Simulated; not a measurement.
## MgS, point defects

Take a 16-atom supercell of MgS in the rock salt structure (space group Fm-3m, No. 225) at its relaxed geometry as the base.

```yaml
crystal:
  lattice:
    - [0.00000, 5.18196, 5.18196]
    - [5.18196, 0.00000, 5.18196]
    - [5.18196, 5.18196, 0.00000]
  atoms:
    - { symbol: S, position: [0.00000, 0.00000, 0.00000] }
    - { symbol: S, position: [0.00000, 0.00000, 0.50000] }
    - { symbol: S, position: [0.00000, 0.50000, 0.00000] }
    - { symbol: S, position: [0.00000, 0.50000, 0.50000] }
    - { symbol: S, position: [0.50000, 0.00000, 0.00000] }
    - { symbol: S, position: [0.50000, 0.00000, 0.50000] }
    - { symbol: S, position: [0.50000, 0.50000, 0.00000] }
    - { symbol: S, position: [0.50000, 0.50000, 0.50000] }
    - { symbol: Mg, position: [0.25000, 0.25000, 0.25000] }
    - { symbol: Mg, position: [0.25000, 0.25000, 0.75000] }
    - { symbol: Mg, position: [0.25000, 0.75000, 0.25000] }
    - { symbol: Mg, position: [0.25000, 0.75000, 0.75000] }
    - { symbol: Mg, position: [0.75000, 0.25000, 0.25000] }
    - { symbol: Mg, position: [0.75000, 0.25000, 0.75000] }
    - { symbol: Mg, position: [0.75000, 0.75000, 0.25000] }
    - { symbol: Mg, position: [0.75000, 0.75000, 0.75000] }
```

One neutral defect a cell, atoms relaxed at fixed cell.

The values are results of PBEsol, PAW, 420 eV (no spin-orbit coupling), not measurements.

```csv
change,largest displacement of a host atom from its site in the perfect cell,pressure
perfect supercell,–,0.0 GPa
H interstitial (started 2.03 Å from the nearest host atom),0.19 Å,1.6 GPa
Mg vacancy,0.02 Å,-1.2 GPa
S interstitial (started 1.83 Å from the nearest host atom),1.02 Å,9.0 GPa
Se on a S site,0.03 Å,1.6 GPa
```

Perfect MgS is non-magnetic; other spin states of the defects were not ruled out. The cell is small, so the values are those of an ordered compound at a high defect concentration; dilute-limit values will differ. A case with no gap was solved on a k-mesh chosen for an insulator, which is coarse for it. Seeded moments were not kept for H interstitial (started 2.03 Å from the nearest host atom), S interstitial (started 1.83 Å from the nearest host atom) and Se on a S site.
